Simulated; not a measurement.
The reference is Sc in the hcp (Mg type) structure (space group P6_3/mmc, No. 194; a = 3.318 Å, c = 5.186 Å; relaxed with 0.1 eV smearing). Axes: x lies along a and z along c of the hexagonal cell.

The values are results of PBE (PAW; 420 eV plane waves; spin-orbit coupling left out), not measurements.

Perturbation: uniaxial strain ε_xx = +2.50 %, all other strain components held at zero, atoms relaxed at fixed cell.

Q: Predict the stress tensor and what it implies for the stiffness.

A: Stress of the strained cell less that of the base (GPa, compression positive):
```
   -2.3     0.0     0.0
    0.0    -0.9     0.0
    0.0     0.0    -0.7
```

Then −Δσ_ii/ε with ε = 0.0250 gives secant stiffness values (nonlinear terms included at this strain): C11 ≈ 91 GPa, C12 ≈ 36 GPa and C13 ≈ 27 GPa.

As a check, the harmonic strain energy −½ V₀ Δσ:ε is 4.4 meV/atom; the computed energy rise is 4.5 meV/atom.

Stability against distortions was not tested. All final runs are without spin polarisation.
